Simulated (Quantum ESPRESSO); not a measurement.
The end of a Quantum ESPRESSO log for NdCuSi (P3m1, 3 atoms in the cell) (DFT, LDA (PZ), plane waves, PSlibrary PAW (LDA) pseudopotentials):

```
     Self-consistent Calculation

     iteration #  1     ecut=    56.00 Ry     beta= 0.40

     negative rho (up, down):  8.871E+02 8.890E+02

     total energy              =   -4444.95454483 Ry
     estimated scf accuracy    <16537659.76983528 Ry

     total magnetization       =     0.55 Bohr mag/cell
     absolute magnetization    =     9.61 Bohr mag/cell

     iteration #  2     ecut=    56.00 Ry     beta= 0.40
     c_bands:  5 eigenvalues not converged
     c_bands:  4 eigenvalues not converged
     c_bands:  4 eigenvalues not converged

     negative rho (up, down):  1.316E+03 1.324E+03

   [... lines left out ...]
     c_bands:  2 eigenvalues not converged

     negative rho (up, down):  2.200E+03 2.200E+03

     total energy              =  -50564.72811094 Ry
     estimated scf accuracy    <          1.2E-10 Ry

     total magnetization       =    -0.00 Bohr mag/cell
     absolute magnetization    =     0.00 Bohr mag/cell

     iteration # 24     ecut=    56.00 Ry     beta= 0.40

 %%%%%%%%%%%%%%%%%%%%%%%%%%%%%%%%%%%%%%%%%%%%%%%%%%%%%%%%%%%%%%%%%%%%%%%%%%%%%%
     Error in routine c_bands (1):
     too many bands are not converged
 %%%%%%%%%%%%%%%%%%%%%%%%%%%%%%%%%%%%%%%%%%%%%%%%%%%%%%%%%%%%%%%%%%%%%%%%%%%%%%

     stopping ...
```

Main settings of its input:

```
key                          value
-----------  ---------------------
ecutwfc                      56 Ry
ecutrho                     336 Ry
occupations               smearing
smearing                     gauss
degauss               0.0073499 Ry
nspin                            2
K_POINTS     automatic 3 3 3 0 0 0
conv_thr                  1e-11 Ry
mixing_beta                    0.4
```

**Question.** What can be behind this stop?

**Answer.** The diagonaliser's error is only a symptom: the density had collapsed long before. The negative rho, which should be close to zero, is huge from the first iteration and ends at 2.200E+03 per spin, in a cell with 39 valence electrons. The total energy and the vanishing magnetization are therefore meaningless, however small the estimated scf accuracy. A collapse this early suggests spurious (ghost) states from one of the PAW datasets at these cutoffs, though the log does not prove it. The first things to try, not tested here, are other pseudopotentials or higher cutoffs, above all `ecutrho`.

The starting cell comes from a database of computed structures (which also holds hypothetical and non-ambient phases and stackings), without a prior relaxation at this level. Its lattice was rescaled by up to half a per cent. One atom was moved a little off its site on purpose. Spin-orbit coupling is off.
